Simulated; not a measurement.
Consider Se (space group P3_121, No. 152; a = 4.5345 Å, c = 5.0415 Å; made of chains). Axes: x lies along a and z along c of the hexagonal cell.

All numbers come from PBE/PAW, no SOC.

For the base:

| Property | Result |
|---|---|
| Shortest interatomic distance | 2.400 Å |
| Band gap | 1.04 eV |
| Smallest direct gap | 1.24 eV |

Modification: the symmetric strain tensor [0.0057 0.0053 -0.0047; 0.0053 0.0023 0.0042; -0.0047 0.0042 -0.0041]; the atoms relax in the strained cell.

### Question
Estimate the effect on the shortest interatomic distance, stress, band gap, smallest direct gap and energy relative to the base.

### Answer
The shortest interatomic distance falls by 0.003 Å to 2.397 Å; the stress (xx, yy, zz, yz, xz, xy; compression positive) amounts to (-0.04, 0.03, 0.22, -0.10, 0.07, 0.00) GPa; the band gap increases by 0.25 eV (1.04 eV → 1.29 eV); the smallest direct gap goes up by 0.199 eV to 1.43 eV; the energy is nearly the same.

Whether these cells are dynamically stable was not tested. No dispersion term is included, though the crystal is made of layers, chains or molecules, so its spacings can come out too wide.
